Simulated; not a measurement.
# Response to strain in NaI

Consider NaI in the rock salt structure (space group Fm-3m, No. 225).

```
CELL_PARAMETERS angstrom
      0.00000     3.20105     3.20105
      3.20105     0.00000     3.20105
      3.20105     3.20105     0.00000
ATOMIC_POSITIONS crystal
  Na 0.00000 0.00000 0.00000
  I  0.50000 0.50000 0.50000
```

Cartesian axes are those of the cell as printed.

Strains are applied to the cell and any free atomic positions relax; under biaxial strain the out-of-plane vector relaxes too.

Calculations: plane-wave PAW DFT at the PBEsol level (unnamed code 420 eV), without spin-orbit coupling.

| biaxial strain, plane normal [001], relaxed out of plane (%) | out-of-plane strain (%) |
|---|---|
| -3 | 1.36 |
| -2.5 | ? |
| -2 | 0.90 |
| -1.5 | 0.67 |
| -1 | 0.45 |
| -0.5 | 0.25 |
| 0 | 0.00 |

Fit ε⊥ = −νε + γε² (strains in %) to the rows shown and predict the withheld row.

Least squares on the printed values gives ν = 0.45 (the biaxial Poisson response) and γ = 0.000 (largest residual 0.02 %); this predicts 1.13 %, and the run gives 1.12 %, in agreement.

Stability against distortions was not tested.
